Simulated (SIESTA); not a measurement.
SIESTA run on the (001) slab of Be (cut from a parent of space group no. 194; 6 atoms in the cell): self-consistent single point

Computed with GGA PBE, numerical atomic orbitals DZP, PseudoDojo PBE standard norm-conserving potentials (rewritten from UPF to PSML) run with SIESTA.

Input:

```
# files in the folder: Be.psml (PseudoDojo PBE standard)
SystemName  Be
SystemLabel siesta

NumberOfAtoms                6
NumberOfSpecies              1
%block ChemicalSpeciesLabel
  1 4 Be
%endblock ChemicalSpeciesLabel
LatticeConstant              1.0 Bohr
%block LatticeVectors
     4.305835461    0.000000000    0.000000000
    -2.152917731    3.728962547    0.000000000
     0.000000000    0.000000000   43.284549161
%endblock LatticeVectors
AtomicCoordinatesFormat      Ang
%block AtomicCoordinatesAndAtomicSpecies
     1.139276139    0.657760009    6.999988540  1
    -0.000001139    1.315521991    8.781005038  1
     1.139276139    0.657760009   10.562090251  1
    -0.000001139    1.315521991   12.343106749  1
     1.139276139    0.657760009   14.124191962  1
    -0.000001139    1.315521991   15.905208460  1
%endblock AtomicCoordinatesAndAtomicSpecies

XC.functional                GGA
XC.authors                   PBE
PAO.BasisSize                DZP
PAO.EnergyShift              0.005 Ry
PAO.Polarization.NonPerturbative true
MeshCutoff                   350 Ry
%block kgrid.MonkhorstPack
   15   0   0  0.0
    0  15   0  0.0
    0   0   1  0.0
%endblock kgrid.MonkhorstPack
OccupationFunction           FD
ElectronicTemperature        100.0 meV

MaxSCFIterations             150
SCF.Mixer.Method             Pulay
SCF.Mixer.Weight             0.1
SCF.Mixer.History            8
SCF.DM.Tolerance             1.0E-04
Diag.ParallelOverK           true
WriteForces                  true
```

Log, with long lists cut:

```
reinit: Reading from file input.fdf

reinit: System Name: Be
reinit: System Label: siesta

coor:   Atomic-coordinates input format  =     Cartesian coordinates
coor:                                          (in Angstroms)

siesta: Atomic coordinates (Bohr) and species
siesta:      2.15292   1.24299  13.22806  1        1
siesta:     -0.00000   2.48598  16.59369  1        2
siesta:      2.15292   1.24299  19.95946  1        3
siesta:     -0.00000   2.48598  23.32509  1        4
siesta:      2.15292   1.24299  26.69085  1        5
siesta:     -0.00000   2.48598  30.05649  1        6

siesta: System type = slab

initatomlists: Number of atoms, orbitals, and projectors:      6    36    48

siesta: ******************** Simulation parameters ****************************
redata: Spin configuration                          = none
redata: Time-Reversal Symmetry                      = T
redata: Number of Atomic Species                    =        1
redata: Mesh Cutoff                                 =   350.0000 Ry
redata: Net charge of the system                    =     0.0000 |e|
redata: Min. number of SCF Iter                     =        0
redata: Max. number of SCF Iter                     =      150
redata: SCF convergence failure will abort job
redata: SCF mix quantity                            = Hamiltonian
redata: Mix DM or H after convergence               =   F
redata: Recompute H after scf cycle                 =   F
redata: Mix DM in first SCF step                    =   T
redata: No kicks to SCF
redata: DM Mixing Weight for Kicks                  =     0.5000
redata: Require Harris convergence for SCF          =   F
redata: Harris energy tolerance for SCF             =     0.000100 eV
redata: Require DM convergence for SCF              =   T
redata: DM tolerance for SCF                        =     0.000100
redata: Require EDM convergence for SCF             =   F
redata: EDM tolerance for SCF                       =     0.001000 eV
redata: Require H convergence for SCF               =   T
redata: Hamiltonian tolerance for SCF               =     0.001000 eV
redata: Require (free) Energy convergence for SCF   =   F
redata: (free) Energy tolerance for SCF             =     0.000100 eV
redata: Using DFT-D3 dispersion                     =   F
redata: Using Saved Data (generic)                  =   F
redata: Method of Calculation                       = Diagonalization
redata: Electronic Temperature                      =  1160.4518 K
redata: Number of TDED substeps                     =        3
redata: Dynamics option                             = Single-point calculation
redata: Save all siesta data in one NC              =   F
redata: ***********************************************************************

%block SCF.Mixers
  Pulay
%endblock SCF.Mixers

%block SCF.Mixer.Pulay
  # Mixing method
  method pulay
  variant stable

  # Mixing options
  weight 0.1000
  weight.linear 0.1000
  history 8
%endblock SCF.Mixer.Pulay

DM_history_depth set to one: no extrapolation allowed by default for geometry relaxation
Size of DM history Fstack: 1
Total number of electrons:    24.000000
Total ionic charge:    24.000000

* ProcessorY, Blocksize:    1  37

* Orbital distribution balance (max,min):    36    36

 Kpoints in:          120 . Kpoints trimmed:          113

siesta: k-grid: Number of k-points = 113
siesta: k-points from Monkhorst-Pack grid
siesta: k-cutoff (effective) =    11.453 Ang
siesta: k-point supercell and displacements
siesta: k-grid:    15     0     0      0.000
siesta: k-grid:     0    15     0      0.000
siesta: k-grid:     0     0     1      0.000

diag: Algorithm                                     = D&C
diag: Parallel over k                               =   F
diag: Use parallel 2D distribution                  =   F
diag: Parallel block-size                           = 37
diag: Parallel distribution                         =     1 x     1
diag: Used triangular part                          = Lower
diag: Absolute tolerance                            =  0.100E-15
diag: Orthogonalization factor                      =  0.100E-05
diag: Memory factor                                 =  1.0000

superc: Internal auxiliary supercell:     9 x     9 x     1  =      81
superc: Number of atoms, orbitals, and projectors:    486   2916   3888

                        Single-point calculation

superc: Internal auxiliary supercell:     9 x     9 x     1  =      81
superc: Number of atoms, orbitals, and projectors:    486   2916   3888

outcell: Unit cell vectors (Ang):
        2.278550    0.000000    0.000000
       -1.139275    1.973282    0.000000
        0.000000    0.000000   22.905197

outcell: Cell vector modules (Ang)   :    2.278550    2.278550   22.905197
outcell: Cell angles (23,13,12) (deg):     90.0000     90.0000    120.0000
outcell: Cell volume (Ang**3)        :    102.9868
new_DM -- step:     1
Initializing Density Matrix...

Attempting to read DM from file... Failed...
DM filled with atomic data:

InitMesh: MESH = 24 x 24 x 270 = 155520
InitMesh: Mesh cutoff (required, used) =   350.000   384.027 Ry

stepf: Fermi-Dirac step function

        iscf     Eharris(eV)        E_KS(eV)     FreeEng(eV)     dDmax    Ef(eV) dHmax(eV)
   scf:    1    -2126.993810    -2256.485222    -2256.523484  6.472014-14.253541 43.187804
   scf:    2    -2262.092347    -2272.322320    -2272.361292  2.585314-12.815041  9.832336
   scf:    3    -2274.726943    -2274.417683    -2274.448253  0.313109-12.716177  6.224314
   scf:    4    -2274.911089    -2274.919758    -2274.959883  1.757777-11.484140  3.408324
   scf:    5    -2274.738381    -2274.941763    -2274.986769  0.410473-11.011046  2.300378
   scf:    6    -2274.870783    -2275.002962    -2275.047281  0.160077-10.725973  1.410506
   [... 3 lines left out ...]
   scf:   10    -2275.024036    -2275.031220    -2275.076398  0.064730-10.721423  0.406160
   scf:   11    -2275.034631    -2275.033279    -2275.078081  0.033164-10.749467  0.136056
   scf:   12    -2275.033878    -2275.033642    -2275.078294  0.011837-10.758387  0.028177
   scf:   13    -2275.033769    -2275.033709    -2275.078304  0.004994-10.764483  0.000441
   scf:   14    -2275.033707    -2275.033708    -2275.078304  0.000095-10.764397  0.000081

SCF Convergence by DM+H criterion
max |DM_out - DM_in|         :     0.0000946662
max |H_out - H_in|      (eV) :     0.0000808507
SCF cycle converged after 14 iterations

Using DM_out to compute the final energy and forces

siesta: E_KS(eV) =            -2275.0337

siesta: E_KS - E_eggbox =     -2275.0337

siesta: Atomic forces (eV/Ang):
     1    0.000044   -0.000025   -0.230202
     2   -0.000082    0.000048    0.153039
     3    0.000072   -0.000041   -0.046645
     4   -0.000072    0.000041    0.046659
     5    0.000082   -0.000048   -0.153048
     6   -0.000044    0.000025    0.230197
   Tot    0.000000   -0.000000   -0.000000
   Max    0.230202
   Res    0.093447    sqrt( Sum f_i^2 / 3N )
   Max    0.230202    constrained

Stress tensor Voigt[x,y,z,yz,xz,xy] (kbar):       28.10       28.58      -21.61       -0.00        0.00        0.41
(Free)E + p*V (eV/cell)    -2275.8298
Target enthalpy (eV/cell)    -2275.0783

siesta: Program's energy decomposition (eV):
siesta: Ebs     =     -1508.983473
siesta: Eions   =      2106.274434
siesta: Ena     =       270.728744
siesta: Ekin    =      1409.362985
siesta: Enl     =     -1443.687546
siesta: Eso     =         0.000000
siesta: Edftu   =         0.000000
siesta: DEna    =        -9.893766
siesta: DUscf   =         1.155327
siesta: DUext   =         0.000000
siesta: Ex      =      -371.733955
siesta: Ec      =       -24.691062
siesta: Exc     =      -396.425018
siesta: Eharris =     -2275.033707
siesta: Etot    =     -2275.033708
siesta: FreeEng =     -2275.078304

siesta: Atomic forces (eV/Ang):
siesta:      1    0.000044   -0.000025   -0.230202
siesta:      2   -0.000082    0.000048    0.153039
siesta:      3    0.000072   -0.000041   -0.046645
siesta:      4   -0.000072    0.000041    0.046659
siesta:      5    0.000082   -0.000048   -0.153048
siesta:      6   -0.000044    0.000025    0.230197
siesta: ----------------------------------------
siesta:    Tot    0.000000   -0.000000   -0.000000

siesta: Stress tensor (static) (eV/Ang**3):
siesta:     0.017539    0.000258    0.000001
siesta:     0.000258    0.017836   -0.000001
siesta:     0.000001   -0.000001   -0.013486

siesta: Cell volume =        102.986844 Ang**3

siesta: Pressure (static):
siesta:                Solid            Molecule  Units
siesta:          -0.00007947         -0.00012585  Ry/Bohr**3
siesta:          -0.00729654         -0.01155477  eV/Ang**3
siesta:         -11.69034179        -18.51278877  kBar

siesta: Electric dipole (a.u.)  =   -0.000000   -0.000000   -0.000004
siesta: Electric dipole (Debye) =   -0.000000   -0.000000   -0.000010
```

The run converged in 14 iterations.

The starting cell has typed, rounded lattice constants, without a prior relaxation at this level. The slab is cut from that crystal, and its faces are unrelaxed. Its lattice was rescaled by up to half a per cent. Values carry the incompleteness of an atom-centred basis.

Cost on one core of a shared machine: roughly 80 s.
